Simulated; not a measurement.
A Al slab with (111) faces (5 atoms a cell, 5 planes), at the in-plane lattice given

Method: PBE with D3(BJ) dispersion (plane waves to 420 eV, PAW).

Slab: 5 atoms; k 12x12x1, smearing 0.1 eV, dipole-corrected; all atoms relaxed; held to the start's symmetry, so lower structures may exist; no spin, no spin-orbit, no U.

End structure:

```yaml
crystal:
  lattice:
    - [2.86378, 0.00000, 0.00000]
    - [1.43189, 2.48011, 0.00000]
    - [0.00000, 0.00000, 85.00000]
  atoms:
    - { symbol: Al, position: [0.66667, 0.66667, 0.09507] }
    - { symbol: Al, position: [0.00000, 0.00000, 0.12238] }
    - { symbol: Al, position: [0.33333, 0.33333, 0.14914] }
    - { symbol: Al, position: [0.66667, 0.66667, 0.17589] }
    - { symbol: Al, position: [0.00000, 0.00000, 0.20320] }
```

| Item | Value |
|---|---|
| work function of the top face | 4.11 eV |
| energy released by relaxation | 0.011 eV |
| cost | roughly 2.6 core-minutes |
